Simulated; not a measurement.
**A constructed model of the (0001) surface of hcp Re, a pseudomorphic layer of Os in the host's stacking (bottom of the slab: a bare face, its two planes held)**

Method: PBE (plane waves to 420 eV, PAW).

Set-up: 7 atoms, 13.8 Å thick at the start; mesh 15x15x1; 0.1 eV smearing; dipole correction on; 2 atoms held, the rest relaxed; start symmetry kept, larger cells not searched; no spin, no spin-orbit, no U. It is one candidate, not shown to be the stable structure of the face.

| Item | Value |
|---|---|
| work function of the top face | 4.81 eV |
| cost | about 5 core-minutes (a rough figure) |
